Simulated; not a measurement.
The parent structure is MoTe$_{2}$ in the 2H-MoS2 type structure (space group P6_3/mmc, No. 194; a = 3.4966 Å, c = 13.6958 Å; layered, stacked along the Cartesian z axis).

Computed with PBE-D3(BJ) (plane waves to 420 eV, PAW, scalar-relativistic without spin-orbit coupling).

Before the change:

In-plane lattice parameter a: 3.497 Å
Band gap: 0.60 eV
Valence-band top at Γ: 0.00, -0.18, -1.01 eV

It is then changed as follows: a free-standing slab of 2 layers (6 atoms, 3 a layer) is cut normal to the stacking axis, with 15 Å of vacuum and the in-plane cell relaxed.

Estimate the effect on the thickness between the outermost nuclei, in-plane lattice parameter a, band gap and valence-band top at Γ.

The thickness between the outermost nuclei comes out as 10.48 Å; the in-plane lattice parameter a goes up by 0.0039 Å (3.497 Å → 3.500 Å); the band gap grows by 0.224 eV, from 0.60 eV to 0.83 eV; the valence-band top at Γ (three highest levels, from the VBM) becomes 0.00, -0.88, -0.97 eV (base: 0.00, -0.18, -1.01 eV).

Spin-orbit coupling, missing from the scalar runs, can matter with Te. Stability against distortions was not tested. The program warned that a D3 coordination switch lies within reach, so dispersion energies are less smooth here.

The program is an electronic-structure code.
